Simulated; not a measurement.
Surface energy of the (211) surface of bcc Li in its 1x1 cell, outermost plane spacing 1.40 Å in the ideal cut, worked from total energies, which count from the potentials' own zero.

The numbers are results of LDA, at the PBE geometry (plane waves to 420 eV, PAW), not measurements.

Slab: 8 atoms, 9.8 Å thick at the start (thin: gaps and levels are the slab's own); k 13x8x1, smearing 0.1 eV, dipole-corrected; single point; on the structure that PBE left under its start's symmetry; no spin, no spin-orbit, no U.

```tsv
quantity	value
slab, Li8	-1612.0496 eV
bulk cell, Li, on the slab's in-plane mesh	-201.6360 eV
area of one face	14.472 Å²
```

Question: What surface energy follows, as the mean over the slab's two faces?

Answer: the slab holds N = 8 bulk cells, so E(slab) − N·E(bulk) = 1.038 eV. Divided by 2A = 28.94 Å² this is 35.9 meV/Å², and with 1 eV/Å² = 16.02 J/m², γ = 0.57 J/m².
